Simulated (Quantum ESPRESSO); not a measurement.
**Input and output of a self-consistent single point for HgS (P3_221, 6 atoms in the cell) (Quantum ESPRESSO)**

Method of the run: PBE, GBRV 1.5 ultrasoft (PBE) pseudopotentials (plane waves; Quantum ESPRESSO).

This input was run:

```fortran
&CONTROL
    calculation = 'scf',
    prefix = 'HgS',
    outdir = './tmp',
    pseudo_dir = './',
    tprnfor = .true.,
    tstress = .true.,
/
&SYSTEM
    ibrav = 4,
    celldm(1) = 8.3728279829,
    celldm(3) = 2.199555044068,
    nat = 6,
    ntyp = 2,
    ecutwfc = 40,
    ecutrho = 200,
    occupations = 'fixed',
    nbnd = 31,
/
&ELECTRONS
    conv_thr = 1.0d-9,
/
ATOMIC_SPECIES
Hg   200.5920  hg_pbe_v1.uspp.F.UPF
S     32.0600  s_pbe_v1.4.uspp.F.UPF
ATOMIC_POSITIONS {alat}
Hg    0.2415500000    0.0000000000    1.4663700294
Hg   -0.1207750000    0.2091884363    0.7331850147
Hg    0.3792250000    0.6568369675    0.0000000000
S     0.5434900000    0.0000000000    0.3665925073
S    -0.2717450000    0.4706761467    1.8329625367
S     0.2282550000    0.3953492571    1.0997775220
K_POINTS {automatic}
5 5 2  0 0 0
```

Output, abridged:

```
     G-vector sticks info
     --------------------
     sticks:   dense  smooth     PW     G-vecs:    dense   smooth      PW
     Sum         955     769    223                53321    38163    5949

     bravais-lattice index     =            4
     lattice parameter (alat)  =       8.3728  a.u.
     unit-cell volume          =    1118.1034 (a.u.)^3
     number of atoms/cell      =            6
     number of atomic types    =            2
     number of electrons       =        54.00
     number of Kohn-Sham states=           31
     kinetic-energy cutoff     =      40.0000  Ry
     charge density cutoff     =     200.0000  Ry
     scf convergence threshold =      1.0E-09
     mixing beta               =       0.7000
     number of iterations used =            8  plain     mixing
     Exchange-correlation=  SLA  PW   PBX  PBC
                           (   1   4   3   4   0   0   0)

     crystal axes: (cart. coord. in units of alat)
               a(1) = (   1.000000   0.000000   0.000000 )
               a(2) = (  -0.500000   0.866025   0.000000 )
               a(3) = (   0.000000   0.000000   2.199555 )

     reciprocal axes: (cart. coord. in units 2 pi/alat)
               b(1) = (  1.000000  0.577350 -0.000000 )
               b(2) = (  0.000000  1.154701  0.000000 )
               b(3) = (  0.000000 -0.000000  0.454637 )

     ./hg_pbe_v1.uspp.F.UPF
     Pseudo is Ultrasoft + core correction, Zval = 12.0
     Using radial grid of  985 points,  6 beta functions with:
     Q(r) pseudized with  8 coefficients,  rinner =    2.000   2.000   2.000
                                                       2.000   2.000

     ./s_pbe_v1.4.uspp.F.UPF
     Pseudo is Ultrasoft + core correction, Zval =  6.0
     Using radial grid of  907 points,  6 beta functions with:
     Q(r) pseudized with  8 coefficients,  rinner =    1.300   1.300   1.300
                                                       1.300   1.300

     atomic species   valence    mass     pseudopotential
     Hg               12.00   200.59200     Hg( 1.00)
     S                 6.00    32.06000     S ( 1.00)

      6 Sym. Ops. (no inversion) found ( 4 have fractional translation)

   Cartesian axes

     site n.     atom                  positions (alat units)
         1        Hg     tau(   1) = (   0.2415500   0.0000000   1.4663700  )
         2        Hg     tau(   2) = (  -0.1207750   0.2091884   0.7331850  )
         3        Hg     tau(   3) = (   0.3792250   0.6568370   0.0000000  )
         4        S      tau(   4) = (   0.5434900   0.0000000   0.3665925  )
         5        S      tau(   5) = (  -0.2717450   0.4706761   1.8329625  )
         6        S      tau(   6) = (   0.2282550   0.3953493   1.0997775  )

     number of k points=    10
                       cart. coord. in units 2pi/alat
        k(    1) = (   0.0000000   0.0000000   0.0000000), wk =   0.0400000
        k(    2) = (   0.0000000   0.0000000  -0.2273187), wk =   0.0400000
        k(    3) = (   0.0000000   0.2309401   0.0000000), wk =   0.2400000
   [... 7 lines left out ...]

     Dense  grid:    53321 G-vectors     FFT dimensions: (  40,  40,  90)

     Smooth grid:    38163 G-vectors     FFT dimensions: (  36,  36,  75)

     Initial potential from superposition of free atoms

     starting charge      53.9997, renormalised to      54.0000

     Self-consistent Calculation

     iteration #  1     ecut=    40.00 Ry     beta= 0.70
     Davidson diagonalization with overlap
     ethr =  1.00E-02,  avg # of iterations =  3.4

     Threshold (ethr) on eigenvalues was too large:
     Diagonalizing with lowered threshold

     Davidson diagonalization with overlap
     ethr =  7.89E-04,  avg # of iterations =  2.0

     total energy              =    -395.49598999 Ry
     estimated scf accuracy    <       0.43240617 Ry

     iteration #  2     ecut=    40.00 Ry     beta= 0.70
     Davidson diagonalization with overlap
     ethr =  8.01E-04,  avg # of iterations =  3.0

     total energy              =    -395.61647392 Ry
     estimated scf accuracy    <       0.37598945 Ry

     iteration #  3     ecut=    40.00 Ry     beta= 0.70
     Davidson diagonalization with overlap
     ethr =  6.96E-04,  avg # of iterations =  2.0

     total energy              =    -395.69064252 Ry
     estimated scf accuracy    <       0.00526064 Ry

   [... 5 blocks of this kind left out ...]

     iteration #  9     ecut=    40.00 Ry     beta= 0.70
     Davidson diagonalization with overlap
     ethr =  9.41E-12,  avg # of iterations =  8.7

     total energy              =    -395.69341152 Ry
     estimated scf accuracy    <          9.3E-09 Ry

     iteration # 10     ecut=    40.00 Ry     beta= 0.70
     Davidson diagonalization with overlap
     ethr =  9.41E-12,  avg # of iterations =  2.0

     End of self-consistent calculation

          k = 0.0000 0.0000 0.0000 (  4819 PWs)   bands (ev):

    -7.6166  -6.7809  -6.7809  -1.8363  -1.8363  -1.3507  -1.3040  -1.3040
    -1.0885  -0.9507  -0.8713  -0.8713  -0.6444  -0.6444  -0.6098  -0.6098
    -0.5275  -0.5221   1.3801   1.3801   3.3283   3.4311   3.7823   3.7823
     4.8953   4.9874   4.9874   6.7155   8.4595   8.4595   9.6719

          k = 0.0000 0.0000-0.2273 (  4814 PWs)   bands (ev):

    -7.3751  -7.3751  -6.3857  -2.3507  -1.4664  -1.4664  -1.1131  -1.0826
    -1.0676  -1.0676  -0.9201  -0.9201  -0.6554  -0.6509  -0.5728  -0.5728
    -0.5442  -0.5442   1.3373   2.0746   2.0746   3.7677   3.8524   3.8524
     4.9301   5.0000   5.0000   7.4857   7.4857   8.2385   9.5362

   [... 8 blocks of this kind left out ...]

     highest occupied, lowest unoccupied level (ev):     5.0000    6.7155

!    total energy              =    -395.69341152 Ry
     estimated scf accuracy    <          1.3E-10 Ry

     The total energy is the sum of the following terms:
     one-electron contribution =     -85.93162214 Ry
     hartree contribution      =      81.18195436 Ry
     xc contribution           =    -142.25894683 Ry
     ewald contribution        =    -248.68479692 Ry

     convergence has been achieved in  10 iterations

     Forces acting on atoms (cartesian axes, Ry/au):

     atom    1 type  1   force =    -0.00105062    0.00000000    0.00000000
     atom    2 type  1   force =     0.00052531   -0.00090986    0.00000000
     atom    3 type  1   force =     0.00052531    0.00090986    0.00000000
     atom    4 type  2   force =     0.00448743    0.00000000    0.00000000
     atom    5 type  2   force =    -0.00224372    0.00388623    0.00000000
     atom    6 type  2   force =    -0.00224372   -0.00388623    0.00000000

     Total force =     0.007983     Total SCF correction =     0.000011

          total   stress  (Ry/bohr**3)                   (kbar)     P=       -4.03
  -0.00002051   0.00000000  -0.00000000           -3.02        0.00       -0.00
   0.00000000  -0.00002051  -0.00000000            0.00       -3.02       -0.00
  -0.00000000  -0.00000000  -0.00004122           -0.00       -0.00       -6.06

   JOB DONE.
```

The run converged in 10 iterations.

The starting cell comes from a database of computed structures (which also holds hypothetical and non-ambient phases and stackings), without a prior relaxation at this level. Spin-orbit coupling is off.
